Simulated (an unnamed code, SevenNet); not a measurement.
Corundum Ti₂O₃: properties by level of theory

```csv
level (code),lattice constant a (Å),lattice parameter c (Å)
SevenNet-0,5.095,14.090
PBE (unnamed code),___,14.015
PBEsol (unnamed code),___,___
```

Problem. Some entries are withheld; supply them.

Solution. 
- PBE (unnamed code), lattice constant a (Å): 5.099
- PBEsol (unnamed code), lattice constant a (Å): 5.039
- PBEsol (unnamed code), lattice parameter c (Å): 13.882

The unnamed code's density-functional and Hartree–Fock values are scalar-relativistic unless marked +SOC, with PAW data made under PBE.

Static lattice: no zero-point or thermal effects.
